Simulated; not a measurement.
The reference is GaAs in the zinc blende structure (space group F-43m, No. 216; a = 5.659 Å). Axes: x, y, z lie along the cube axes.

Structures relaxed with PBEsol (PAW; 420 eV plane waves; scalar-relativistic without spin-orbit coupling).

Base:

Simulated powder pattern, Cu Kα1, λ = 1.54056 Å (kinematic, ideal powder, no thermal factors, no anomalous dispersion; the 14 strongest lines at most, above 2 %, up to 2θ = 90°):

```
2θ (°)  I/Imax (%)    hkl
------  ----------  -----
27.27          100  (111)
45.29           74  (220)
53.67           45  (311)
65.98           12  (400)
72.79           17  (331)
83.65           24  (422)
```

Now apply this change: uniaxial strain ε_zz = −2.50 %, all other strain components held at zero, atoms relaxed at fixed cell.

Q: How do the reflections move or split?

A: 
Simulated powder pattern, Cu Kα1, λ = 1.54056 Å (kinematic, ideal powder, no thermal factors, no anomalous dispersion; the 14 strongest lines at most, above 2 %, up to 2θ = 90°):

```csv
2θ (°),d (Å),I/Imax (%),hkl
27.51,3.239,100,(111)
45.29,2.001,25,(202)
45.90,1.975,49,(220)
53.81,1.702,30,(311)
54.90,1.671,14,(131)
65.98,1.415,8.0,(400)
67.89,1.379,3.7,(040)
72.90,1.296,5.9,(313)
73.82,1.283,11,(331)
84.09,1.150,16,(422)
85.42,1.136,7.8,(242)
```

The indices refer to the base's conventional cell, with its axes taken in the order x, z, y, so the middle index belongs to the strained z axis; one index is shown for lines that coincide. The space group is now I-4m2 (No. 119).

Stability against distortions was not tested.
